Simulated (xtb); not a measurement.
xtb 6.7.1, GFN2-xTB: Ta(S)(F)(NMe2)2 (C[N](C)[Ta]([F])(=[S])[N](C)C), 21 atoms. The geometry is a generated start, not checked to be a minimum at this level.

```yaml
run_flags: --grad
method: GFN2-xTB
"--acc": 1 (default)
"--etemp (K)": 300 (default)
basis_functions: 60
valence_electrons: 56
```

```xyz
21

Ta     1.0782     0.4710     0.2451
S      2.6882     0.6521    -1.3125
F      1.9045     1.1002     1.9093
N     -0.4415     1.5709    -0.3823
C     -0.6235     2.2475    -1.6539
C     -1.5509     1.8626     0.5026
H     -1.5569     1.9241    -2.1343
H     -0.6709     3.3357    -1.5130
H      0.2128     2.0108    -2.3143
H     -1.6722     2.9464     0.6290
H     -2.4948     1.4652     0.1042
H     -1.3752     1.4246     1.4881
N      0.6921    -1.4733     0.4051
C     -0.5253    -1.9977     0.9875
C      1.5526    -2.5648    -0.0159
H     -1.0880    -2.5957     0.2572
H     -0.2982    -2.6434     1.8458
H     -1.1640    -1.1811     1.3299
H      1.8720    -3.1606     0.8483
H      1.0236    -3.2289    -0.7116
H      2.4373    -2.1656    -0.5142
```

Charge 0 and multiplicity 1 are set for this test and not shown to be the ground state.

One run each on 1 thread. Values of broydamp tried: 0.02, 0.05, 0.1, 0.2, 0.4 (default), 0.6, 0.8, 1.

Task: Which value of broydamp needs the fewest SCC iterations, and what happens away from it?

Result: Fewest SCC iterations, within one of each other: 0.2 with 16, 0.4 (default) with 16, 0.6 with 17. The count rises to 24 at 0.02. All converge to one solution.

```json
[
 {"broydamp": "0.02", "SCC iterations": "24", "end": "same solution"},
 {"broydamp": "0.05", "SCC iterations": "22", "end": "same solution"},
 {"broydamp": "0.1", "SCC iterations": "19", "end": "same solution"},
 {"broydamp": "0.2", "SCC iterations": "16", "end": "same solution"},
 {"broydamp": "0.4 (default)", "SCC iterations": "16", "end": "same solution"},
 {"broydamp": "0.6", "SCC iterations": "17", "end": "same solution"},
 {"broydamp": "0.8", "SCC iterations": "18", "end": "same solution"},
 {"broydamp": "1", "SCC iterations": "19", "end": "same solution"}
]
```
